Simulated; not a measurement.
Task: Name crystals whose Seebeck coefficient, p-type 1e19 cm⁻³ lies between 220 and 340 μV/K and whose electron conductivity mass lies between 0.31 and 0.49 mₑ, by r2SCAN, rigid bands run with an electronic-structure code.

Result: Many crystals can fit; among those computed here:
- Ta₃N₅ (Cmcm): 315 μV/K, 0.48 mₑ
- C (Fd-3m): 327 μV/K, 0.39 mₑ
- Ca$_{3}$PN (Pm-3m): 272 μV/K, 0.39 mₑ
- C (P6_3/mmc, lonsdaleite, not graphite): 269 μV/K, 0.37 mₑ
- BP (F-43m): 319 μV/K, 0.32 mₑ

Masses are for dilute carriers at 300 K, harmonic means over directions unless an axis is named. Seebeck coefficients are for the stated density at 300 K, with one relaxation time for all states and whether or not that doping can be reached. Spin-orbit coupling is left out.

Formula and space group known from diffraction (Crystallography Open Database), not checked to be the room-temperature form: Ca3PN (Pm-3m), Ta3N5 (Cmcm). The missing spin-orbit coupling matters most for Ta3N5 (Cmcm).
